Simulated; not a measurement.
# (Hf,Y)(O,F)O: HfY$_{3}$F$_{3}$O$_{5}$

A 24-atom cell of (Hf,Y)(O,F)O started in the baddeleyite structure, site fractions Hf 0.250, Y 0.750, O 0.250, F 0.750, short-range order -0.14 among the nearest mixed sites of the first mixed sublattice (0 is random, a negative value favours unlike neighbours), space group P1 at the end.

Methods: PBE (plane waves to 420 eV, PAW); PBE with spin-orbit coupling (plane waves to 420 eV, PAW); HSE06 (plane waves to 420 eV, PAW). Geometries and values that name no level are of the first. Values not marked SOC have no spin–orbit coupling; PBE gaps are too small against experiment. Its k-point mesh 4×4×4, Fermi–Dirac width 0.01 eV. HSE06 ran on meshes of its own (3×3×3); its edges and gaps are taken over the mesh and over extra points off it, mostly where PBE has its edges.

| Quantity | Result |
|---|---|
| volume per atom | 13.78 Å³ |
| O–Y bonds (within 1.22 times the sum of covalent radii) | 2.301 Å on average, from 2.155 to 2.507 (30) |
| F–Y bonds (within 1.22 times the sum of covalent radii) | 2.380 Å on average, from 2.273 to 2.475 (12) |
| Hf–O bonds (within 1.22 times the sum of covalent radii) | 2.090 Å on average, from 2.024 to 2.165 (8) |
| F–Hf bonds (within 1.22 times the sum of covalent radii) | 2.240 Å on average, from 2.143 to 2.386 (6) |
| PBE gap over the mesh and listed points off it | 4.33 eV |
| HSE06 gap (3×3×3 mesh) | 5.90 eV |
| PBE+SOC gap over the mesh and listed points off it | 4.31 eV |

```
CELL_PARAMETERS angstrom
      4.61627    -0.00194     5.52024
     -5.54804     5.43072    -0.02915
     -5.54039    -5.42337    -0.03116
ATOMIC_POSITIONS crystal
  Hf 0.71684 0.93997 0.46450
  Y  0.72266 0.46593 0.98681
  Y  0.29675 0.56158 0.02860
  Y  0.28499 0.05387 0.52916
  Y  0.77100 0.01694 0.04491
  Y  0.78774 0.52767 0.54374
  Y  0.19460 0.46634 0.43254
  Hf 0.21516 0.96514 0.94053
  O  0.96711 0.11479 0.38469
  O  0.00819 0.66189 0.89131
  O  0.01438 0.35779 0.10382
  O  0.00749 0.87597 0.62157
  O  0.52739 0.63790 0.36923
  O  0.48235 0.09213 0.86472
  O  0.47998 0.90969 0.15709
  O  0.48435 0.37598 0.62175
  F  0.39805 0.82161 0.52417
  F  0.34978 0.28690 0.00863
  O  0.62241 0.69443 0.99313
  F  0.64837 0.17227 0.50627
  F  0.11527 0.46578 0.69022
  F  0.15164 0.00928 0.17875
  F  0.87258 0.01044 0.79744
  O  0.88091 0.51570 0.31644
```
